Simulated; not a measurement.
Base system: BeSe in the zinc blende structure (space group F-43m, No. 216).

Space group F-43m (No. 216); a = 5.178 Å, b = 5.178 Å, c = 5.178 Å, α = 90.00°, β = 90.00°, γ = 90.00°

| atom | site | symmetry | x | y | z |
|---|---|---|---|---|---|
| Be | 4a | -43m | 0.0000 | 0.0000 | 0.0000 |
| Se | 4d | -43m | 0.7500 | 0.7500 | 0.7500 |
(The calculation used a cell of 2 atoms; values per cell refer to that cell.)

Calculations: unnamed code, PBE, PAW, cutoff 420 eV, no SOC.

One change was made to it. Results:

```json
[
 {"quantity": "electron mass", "base": "0.90 mₑ along k, 0.27 mₑ across (at X)", "after": "0.88 mₑ along k, 0.27 mₑ across (at X)"},
 {"quantity": "lattice parameter a", "base": "5.178 Å", "after": "5.132 Å"},
 {"quantity": "smallest direct gap", "base": "4.22 eV", "after": "4.42 eV"}
]
```

Q: Name the change that was made.
A) pressure 9 GPa
B) pressure 15 GPa
C) pressure 2.1 GPa
D) pressure 30 GPa
E) pressure −2 GPa

A: C, pressure 2.1 GPa. For comparison, the electron mass in three other runs: pressure −2 GPa gives 0.91 mₑ along k, 0.28 mₑ across (at X); pressure 15 GPa gives 0.82 mₑ along k, 0.25 mₑ across (at X); pressure 30 GPa gives 0.79 mₑ along k, 0.23 mₑ across (at X).

Load acts through the strain it causes; cell and atoms are relaxed under it. Effective masses come from finite differences of ±0.01 Å⁻¹. Along k means along the line from Γ to the band edge. Whether these cells are dynamically stable was not tested. Competing high-pressure phases were not computed.
